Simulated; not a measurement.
**Sn: response to strain**

The reference is Sn in the diamond structure (space group Fd-3m, No. 227; a = 6.5665 Å).

Strains are applied to the cell and any free atomic positions relax.

Level of theory: plane-wave PAW DFT at the r2SCAN level (unnamed code 500 eV), no spin-orbit coupling.

Candidates:
(a) isotropic strain −3.00 %
(b) isotropic strain −2.00 %
(c) isotropic strain −2.50 %
(d) isotropic strain −1.50 %
(e) isotropic strain −1.00 %

Notes on the quantities. energy relative to the base: free energy F.

Task: Order them by energy relative to the base, highest first.

Result: (a) isotropic strain −3.00 % (+43 meV/atom), (c) isotropic strain −2.50 % (+29 meV/atom), (b) isotropic strain −2.00 % (+18 meV/atom), (d) isotropic strain −1.50 % (+10 meV/atom), (e) isotropic strain −1.00 % (+4.5 meV/atom)

Whether these cells are dynamically stable was not tested.
